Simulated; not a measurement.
Surface energy of the ZrN(100) slab, the mean of its two faces: levels of theory

Consider the surface energy of the ZrN(100) slab, the mean of its two faces. Reaction: 4 ZrN (rock salt) → cell A.

A: a slab of ZrN (rock salt, Fm-3m) cut along (100), 8 atoms, oblique cell of 3.25 × 4.59 Å (10.6 Å²), symmetry P4/nmm within 0.02 Å, 7.0 Å thick under 16 Å of vacuum, in-plane vectors held at the crystal's; planes from bottom to top: ZrN × 4; all atoms within 0.5 Å of the crystal's sites, in a cell too small to show a reconstruction; partly filled levels (a metallic host or states in the gap) with PBE; spin state with PBE: run without spin.

Setting: static, neutral cells (PAW) whose structures rest at the PBE level. The program runs with its PAW set soft_1. Other levels take these structures. The lattices are those relaxed with PBE, so at other levels the solids can be strained, which adds to the spread. A dispersion term (D3(BJ), or D4 for r2SCAN) was computed beside these levels and is taken off wherever the name lacks it.

| Level | value (J/m²) |
|---|---|
| PBE | 1.44 |
| PBE+D3(BJ) | 2.07 |
| LDA | 1.88 |
| PBEsol | 1.70 |
| RPBE | 1.22 |
| r2SCAN+D4 | ? |

Q: Fill in the missing entries.

A: 
- r2SCAN+D4, value (J/m²): 1.81

The levels shown span 0.85 J/m², from RPBE (1.22) to PBE+D3(BJ) (2.07).

Rough cost of one single point on cell A, against PBEsol's on the same shared machine and with each level's own mesh and cutoff: r2SCAN within a factor of 2.
